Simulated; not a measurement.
Electronic density of states of amorphous zirconia (Zr20O40), density 5.34 g/cm³, on a 2×2×2 Γ-centred mesh with a Gaussian width of 0.1 eV; energies count from the Fermi level, whose place inside the gap is arbitrary. Cell and mesh are small, so fine structure isn't converged. The numbers are results of PBE, scalar-relativistic without spin-orbit coupling (plane waves to 420 eV, PAW), not measurements. Sampling: a 2×2×2 Γ-centred mesh; Fermi-Dirac width 0.02 eV; no spin polarisation. At PBE the levels at the filled edge of the gap are localised (band-tail or defect states).

The cell was made by melting and quenching with the CHGNet potential and then relaxed with DFT. O atoms were pushed apart under 1.9 Å during the dynamics, to hinder bonds among them. The hot cell started wider than the set density and was brought back towards it in steps. It is the lowest in DFT energy of 2 quenches. It is a model cell: composition and starting density were chosen by hand, and all elements were melted together. No dispersion term was used. Its density started from a set value of 4.91 and ended at 5.34 g/cm³. The simulated quench (nominally 600 K/ps over its main leg) is rapid and tends to freeze in more defects than a deposited or slowly cooled glass has. A cell of this size samples the disorder only roughly. Volume and shape were free in the relaxation. On a 2×2×2 Γ-centred mesh force components of up to 0.12 eV/Å stay, since the relaxation ran on the zone centre alone.

(E - EF (eV), states/(eV atom)): (-12.00, 0.00); (-11.90, 0.00); (-11.80, 0.00); (-11.70, 0.00); (-11.60, 0.00); (-11.50, 0.00); (-11.40, 0.00); (-11.30, 0.00); (-11.20, 0.00); (-11.10, 0.00); (-11.00, 0.00); (-10.90, 0.00); (-10.80, 0.00); (-10.70, 0.00); (-10.60, 0.00); (-10.50, 0.00); (-10.40, 0.00); (-10.30, 0.00); (-10.20, 0.00); (-10.10, 0.00); (-10.00, 0.00); (-9.90, 0.00); (-9.80, 0.00); (-9.70, 0.00); (-9.60, 0.00); (-9.50, 0.00); (-9.40, 0.00); (-9.30, 0.00); (-9.20, 0.00); (-9.10, 0.00); (-9.00, 0.00); (-8.90, 0.00); (-8.80, 0.00); (-8.70, 0.00); (-8.60, 0.00); (-8.50, 0.00); (-8.40, 0.00); (-8.30, 0.00); (-8.20, 0.00); (-8.10, 0.00); (-8.00, 0.00); (-7.90, 0.00); (-7.80, 0.00); (-7.70, 0.00); (-7.60, 0.00); (-7.50, 0.00); (-7.40, 0.00); (-7.30, 0.00); (-7.20, 0.00); (-7.10, 0.00); (-7.00, 0.00); (-6.90, 0.01); (-6.80, 0.09); (-6.70, 0.25); (-6.60, 0.38); (-6.50, 0.50); (-6.40, 0.56); (-6.30, 0.65); (-6.20, 0.70); (-6.10, 0.78); (-6.00, 0.83); (-5.90, 0.81); (-5.80, 0.83); (-5.70, 0.87); (-5.60, 0.83); (-5.50, 0.83); (-5.40, 0.83); (-5.30, 0.84); (-5.20, 0.81); (-5.10, 0.78); (-5.00, 0.79); (-4.90, 0.84); (-4.80, 0.85); (-4.70, 0.82); (-4.60, 0.83); (-4.50, 0.84); (-4.40, 0.89); (-4.30, 0.88); (-4.20, 0.87); (-4.10, 0.88); (-4.00, 0.87); (-3.90, 0.91); (-3.80, 0.99); (-3.70, 0.97); (-3.60, 0.93); (-3.50, 0.97); (-3.40, 0.99); (-3.30, 0.95); (-3.20, 0.98); (-3.10, 0.98); (-3.00, 0.94); (-2.90, 0.98); (-2.80, 1.05); (-2.70, 1.02); (-2.60, 0.88); (-2.50, 0.77); (-2.40, 0.75); (-2.30, 0.76); (-2.20, 0.74); (-2.10, 0.64); (-2.00, 0.56); (-1.90, 0.30); (-1.80, 0.13); (-1.70, 0.17); (-1.60, 0.06); (-1.50, 0.00); (-1.40, 0.00); (-1.30, 0.00); (-1.20, 0.00); (-1.10, 0.00); (-1.00, 0.00); (-0.90, 0.00); (-0.80, 0.00); (-0.70, 0.00); (-0.60, 0.00); (-0.50, 0.00); (-0.40, 0.00); (-0.30, 0.00); (-0.20, 0.00); (-0.10, 0.00); (0.00, 0.00); (0.10, 0.00); (0.20, 0.00); (0.30, 0.00); (0.40, 0.00); (0.50, 0.00); (0.60, 0.00); (0.70, 0.00); (0.80, 0.00); (0.90, 0.00); (1.00, 0.00); (1.10, 0.00); (1.20, 0.00); (1.30, 0.00); (1.40, 0.00); (1.50, 0.00); (1.60, 0.06); (1.70, 0.23); (1.80, 0.31); (1.90, 0.39); (2.00, 0.49); (2.10, 0.52); (2.20, 0.53); (2.30, 0.54); (2.40, 0.56); (2.50, 0.58); (2.60, 0.62); (2.70, 0.66); (2.80, 0.68); (2.90, 0.72); (3.00, 0.76); (3.10, 0.76); (3.20, 0.77); (3.30, 0.83); (3.40, 0.84)

The level gap on this mesh is 3.38 eV; the broadening fills part of it in the curve.
